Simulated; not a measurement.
The starting structures come from a database of crystals and need not be the phases stable at ambient conditions.

## Evanescent states of In3Ru (P-4n2, not sure to be the ambient phase, 16 atoms a cell, 23.1 Å³ an atom, -3 GPa at this level) along the normal of (100)

Method: r2SCAN (plane waves, PAW).

The gap is the functional's own, uncorrected, and κ follows it; spin-orbit coupling is left out. Mid-gap values are interpolated between the computed energies.

Energies count from the highest valence level on a 4×4×4 k-mesh; the true band top lies slightly higher, as channels are still open at 0.025 eV. κ is the least over a 4×4 mesh across the current.

```
E (eV)  κ (1/Å)  where
------  -------  -----
0.07      0.064  off Γ
0.12      0.094  off Γ
0.17      0.113  off Γ
0.23      0.122  off Γ
0.28      0.128  off Γ
0.33      0.133  off Γ
0.38      0.126  off Γ
0.42      0.095  off Γ
0.47      0.028  off Γ
```

### Question
How thick must the barrier be to attenuate the transmission by 10^8 when the electrodes' Fermi level lies at 0.12 eV, and what attenuation does that film give at 0.38 eV?

### Answer
d = 8 ln 10 / (2 × 0.094) = 98.0 Å. At 0.38 eV it gives 8 × 0.126/0.094 = 10.7 decades.
